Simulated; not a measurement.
Rutile NiF2 was calculated with B3LYP (VWN-RPA form) (PAW).

Settings: plane-wave cutoff 460 eV, 6×6×8 k mesh (along the axes of the cell as run), Fermi–Dirac smearing 0.01 eV, spin-polarised with parallel moments, scalar-relativistic PAW data made under PBE.

Cell (measured lattice):

```xyz
6
Lattice="4.6498 0.0000 0.0000 0.0000 4.6498 0.0000 0.0000 0.0000 3.0838" Properties=species:S:1:pos:R:3 pbc="T T T"
Ni     0.0000     0.0000     0.0000
Ni     2.3249     2.3249     1.5419
F      1.4158     1.4158     0.0000
F      3.7407     0.9091     1.5419
F      0.9091     3.7407     1.5419
F      3.2340     3.2340     0.0000
```
Starting moments (μB, in the order of the record's atoms Ni Ni F F F F): 2.0 2.0 0.0 0.0 0.0 0.0.

What does this level give for the band gap?


band gap: 5.15 eV (on the SCF k mesh) (direct)

Note: the magnetic order was assumed, not searched for or taken from measurement; cell and atoms aren't relaxed at this level (largest force component 0.06 eV/Å, pressure 4.4 GPa).

Static lattice: no zero-point or thermal effects.
